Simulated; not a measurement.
The parent structure is CsPbF₃ in the cubic perovskite structure (space group Pm-3m, No. 221; a = 4.814 Å).

Perturbation: a hydrostatic pressure of 0.7 GPa.

Levels (PAW): PBEsol (420 eV, without spin-orbit coupling); PBEsol+SOC (420 eV, spin-orbit coupling included).

The geometry is relaxed with PBEsol.

| Quantity | Result |
|---|---|
| PBEsol lowest conduction level above the VBM at special points | R 2.55 eV; X 3.02 eV; M 3.63 eV; Γ 4.36 eV |
| PBEsol hole mass | 0.32 mₑ (at R) |

With PBEsol+SOC at the same geometry, the electron mass comes out as 0.32 mₑ (at R); the lowest conduction level above the VBM at special points becomes R 1.47 eV; X 2.80 eV; M 2.68 eV; Γ 4.36 eV (PBEsol: R 2.55 eV; X 3.02 eV; M 3.63 eV; Γ 4.36 eV); the hole mass goes from 0.32 mₑ (at R) to 0.28 mₑ (at R).

Single points use the geometry relaxed with PBEsol. Differences between runs with and without spin-orbit coupling are approximate. Spin-orbit coupling, missing from the scalar runs, can matter with Pb. The levels and masses belong to the bands next to the band gap. Load acts through the strain it causes; cell and atoms are relaxed under it. Masses are band curvatures over ±0.01 Å⁻¹ around the edge. No phonon test of stability was made. Many cubic perovskites are stable only at high temperature; tilts and polar distortions were not tested.
